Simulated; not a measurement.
Consider YN in the rock salt structure (space group Fm-3m, No. 225; a = 4.906 Å). Axes: x, y, z lie along the cube axes.

Computed with DFT with PBE, PAW potentials and a 420 eV plane-wave cutoff, without spin-orbit coupling.

For the base:

- Smallest direct gap: 0.61 eV

Perturbation: uniaxial strain ε_zz = −1.50 %, all other strain components held at zero, atoms relaxed at fixed cell.

What happens to the smallest direct gap?

The smallest direct gap decreases by 0.08 eV, from 0.61 eV to 0.53 eV.

What happens to the stress?

The stress (xx, yy, zz, yz, xz, xy; compression positive) is (1.27, 1.27, 5.17, 0.00, 0.00, 0.00) GPa.

Stability against distortions was not tested. The zero or small gap of YN can change with the level of theory.
